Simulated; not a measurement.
Cell and atoms of amorphous B22Li14O40:

```
CELL_PARAMETERS angstrom
      9.12569     0.10812     0.14097
      0.10812     9.62373     0.09045
      0.14097     0.09045     9.54544
ATOMIC_POSITIONS crystal
  B  0.36457 0.91035 0.21511
  B  0.95818 0.23314 0.83569
  B  0.43349 0.16659 0.64826
  B  0.07787 0.20779 0.37745
  B  0.70323 0.47920 0.53123
  B  0.65898 0.71665 0.62584
  B  0.42197 0.21855 0.05369
  B  0.48670 0.67986 0.18316
  B  0.09563 0.99783 0.23119
  B  0.39696 0.02335 0.86394
  B  0.48427 0.61810 0.45622
  B  0.86708 0.25999 0.57297
  B  0.83553 0.40975 0.00791
  B  0.73649 0.76801 0.08121
  B  0.56034 0.09677 0.24577
  B  0.64871 0.14057 0.47611
  B  0.42175 0.48580 0.01411
  B  0.78266 0.81477 0.82666
  B  0.20575 0.61904 0.54790
  B  0.14810 0.88016 0.55190
  B  0.88532 0.84936 0.59229
  B  0.96882 0.76265 0.21955
  Li 0.31758 0.11167 0.41075
  Li 0.24363 0.27605 0.84921
  Li 0.46278 0.74727 0.90583
  Li 0.97982 0.51443 0.41222
  Li 0.14270 0.14759 0.63768
  Li 0.61493 0.43517 0.25128
  Li 0.25936 0.38220 0.51142
  Li 0.86710 0.22231 0.16530
  Li 0.67567 0.81917 0.35311
  Li 0.65277 0.54991 0.83976
  Li 0.37959 0.85680 0.65211
  Li 0.92417 0.50077 0.72596
  Li 0.24032 0.61332 0.25908
  Li 0.11268 0.95197 0.86930
  O  0.20360 0.27187 0.35596
  O  0.75098 0.15694 0.57083
  O  0.32930 0.90246 0.85406
  O  0.01858 0.11562 0.27389
  O  0.59329 0.73145 0.07603
  O  0.00314 0.21325 0.50529
  O  0.32654 0.58080 0.45706
  O  0.45149 0.55239 0.89587
  O  0.36927 0.34382 0.00586
  O  0.38456 0.09971 0.98810
  O  0.89080 0.29621 0.72007
  O  0.81589 0.38824 0.49320
  O  0.48374 0.07589 0.75223
  O  0.24757 0.99828 0.24825
  O  0.81294 0.75757 0.20352
  O  0.67760 0.11562 0.33227
  O  0.35290 0.77775 0.17446
  O  0.75635 0.80928 0.53685
  O  0.23454 0.98984 0.55107
  O  0.04108 0.65743 0.27770
  O  0.00231 0.88509 0.50865
  O  0.32192 0.25749 0.66362
  O  0.50252 0.96579 0.24525
  O  0.90045 0.85043 0.73793
  O  0.20641 0.75374 0.60096
  O  0.02879 0.89043 0.17068
  O  0.91334 0.27805 0.96880
  O  0.77668 0.39876 0.13994
  O  0.51255 0.20981 0.16852
  O  0.53787 0.68140 0.32274
  O  0.51527 0.71244 0.57127
  O  0.57381 0.48277 0.46326
  O  0.73230 0.57610 0.63233
  O  0.83469 0.51618 0.91405
  O  0.07400 0.14148 0.82504
  O  0.43236 0.53762 0.15051
  O  0.65492 0.76602 0.77435
  O  0.80485 0.83232 0.96595
  O  0.10112 0.52714 0.57530
  O  0.49971 0.14705 0.51168
```

Methods: PBE, scalar-relativistic without spin-orbit coupling; r2SCAN, scalar-relativistic without spin-orbit coupling; HSE06, scalar-relativistic without spin-orbit coupling. Neutral PBE cell, which sets geometry, pressure and energy: sampling: a 2×2×2 Γ-centred mesh; Fermi-Dirac width 0.02 eV; no spin polarisation. Exact exchange is cut at the faces of this 9 Å cell, which leaves hybrid gaps a finite-size error.

Preparation: random packing, a CHGNet melt and quench, and a DFT relaxation. O atoms were pushed apart under 1.9 Å during the dynamics, to hinder bonds among them. The hot cell started wider than the set density and was brought back towards it in steps. It is the lowest in DFT energy of 2 quenches. It is a model cell: composition and starting density were chosen by hand, and all elements were melted together. No dispersion term was used. Its density started from a set value of 1.93 and ended at 1.93 g/cm³. The simulated quench (nominally 210 K/ps over its main leg) is rapid and tends to freeze in more defects than a deposited or slowly cooled glass has. Values belong to this one cell and scatter from quench to quench. Volume and shape were free in the relaxation.

Question: Give the pressure, the energy against reference phases and the spacing of the highest filled and lowest empty levels.

Answer: 
```yaml
Pressure on a 2×2×2 Γ-centred mesh: 0.01 GPa
Largest force and stress component on that mesh (the relaxation ran on the zone centre alone): 0.03 eV/Å and 0.0 GPa
Energy relative to B2O3 (P3_121) + Li2O (Fm-3m) (the binary oxides only; crystalline lithium borates, the true competitors, are left out, so a negative value doesn't make the glass stable against crystallisation): -86 meV/atom
Level gap on a 2×2×2 Γ-centred mesh (PBE): 4.10 eV
Level gap at the zone centre (PBE): 4.09 eV
Level gap at the zone centre (r2SCAN): 4.57 eV
Level gap at the zone centre (HSE06): 5.72 eV
Distance between the nearest levels spread over more than a fifth of the atoms or a third of the atoms of their main element (six at least) (PBE, zone centre): 5.56 eV
```

Question: At PBE and the zone centre, how localised are the states just below and above the Fermi level (participation number: the atoms over which a state spreads)?

Answer: The highest filled state is spread over 2.9 atoms' worth, largest on O70, with weights by element (charge in smoothed Voronoi cells) O 0.90, Li 0.06, B 0.03. The lowest empty state is spread over 41.7 atoms' worth, largest on B15, with weights by element (charge in smoothed Voronoi cells) O 0.49, B 0.32, Li 0.20.

At PBE the levels at the filled edge of the gap are localised (band-tail or defect states), and the nearest spread-out levels lie 5.6 eV apart at the zone centre.

Neighbours within B-B 1.97 Å, B-Li 2.35 Å, B-O 1.72 Å, Li-Li 2.86 Å, Li-O 2.30 Å, O-O 1.58 Å count as bonded. Two cations that share two anions don't count as bonded, nor two that share one unless they lie closer than B-B 1.80 Å, B-Li 2.29 Å, Li-Li 2.78 Å.
